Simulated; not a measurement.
Start from BP in the zinc blende structure (space group F-43m, No. 216; a = 4.5202 Å). Axes: x, y, z lie along the cube axes.

Now apply this change: uniaxial strain ε_zz = −5.10 %, all other strain components held at zero; the atoms relax in the strained cell.

Levels (PAW, earlier PAW set): PBEsol (420 eV, scalar-relativistic without spin-orbit coupling); r2SCAN (500 eV, no spin-orbit coupling); HSE06 (420 eV, scalar-relativistic without spin-orbit coupling); PBEsol+SOC (420 eV, spin-orbit coupling included); HSE06+SOC (420 eV, spin-orbit coupling included).

One geometry, relaxed with PBEsol, under each level:

The valence-band top lists the three highest levels at Γ (Kramers pairs under SOC), from the VBM.

```json
[
 {"level": "PBEsol", "band gap": "0.25 eV", "lowest conduction level above the VBM at special points": "M 0.38 eV; X 0.98 eV; S₀ 1.04 eV; S 1.04 eV", "valence-band top at Γ": "0.00, -0.50, -0.50 eV", "electron mass": "1.2 mₑ along k, 0.22 mₑ across (off the special points)", "hole mass": "0.39 mₑ along z, 0.22 mₑ across (at Γ)", "pressure": "9.70 GPa"},
 {"level": "r2SCAN", "band gap": "0.49 eV", "lowest conduction level above the VBM at special points": "M 0.61 eV; X 1.24 eV; S₀ 1.33 eV; S 1.33 eV", "valence-band top at Γ": "–", "electron mass": "1.2 mₑ along k, 0.22 mₑ across (off the special points)", "hole mass": "0.37 mₑ along z, 0.21 mₑ across (at Γ)", "pressure": "11.95 GPa"},
 {"level": "HSE06", "band gap": "1.04 eV", "lowest conduction level above the VBM at special points": "M 1.17 eV; X 1.80 eV; S₀ 1.89 eV; Γ 3.91 eV", "valence-band top at Γ": "–", "electron mass": "–", "hole mass": "–", "pressure": "–"},
 {"level": "PBEsol+SOC", "band gap": "0.25 eV", "lowest conduction level above the VBM at special points": "M 0.38 eV; X 0.98 eV; S₀ 1.04 eV; S 1.04 eV", "valence-band top at Γ": "0.00, -0.48, -0.51 eV", "electron mass": "1.2 mₑ along k, 0.22 mₑ across (off the special points)", "hole mass": "0.39 mₑ along z, 0.22 mₑ across (at Γ)", "pressure": "9.70 GPa"},
 {"level": "HSE06+SOC", "band gap": "1.04 eV", "lowest conduction level above the VBM at special points": "M 1.17 eV; X 1.80 eV; S₀ 1.89 eV; Γ 3.91 eV", "valence-band top at Γ": "0.00, -0.51, -0.54 eV", "electron mass": "–", "hole mass": "–", "pressure": "–"}
]
```

Single points use the geometry relaxed with PBEsol. Their cutoffs differ, which shifts pressures a little. The hybrid gap comes from the SCF mesh plus the semilocal run's edge points and a few special points and is an upper bound. Differences between runs with and without spin-orbit coupling are approximate. Effective masses come from finite differences of ±0.01 Å⁻¹. Along k means along the line from Γ to the band edge. No phonon test of stability was made. The gap of BP under uniaxial strain ε_zz = −5.10 % stays open at every level shown, but its size depends strongly on the functional. Labels are those of the standard path for the cell's own space group.
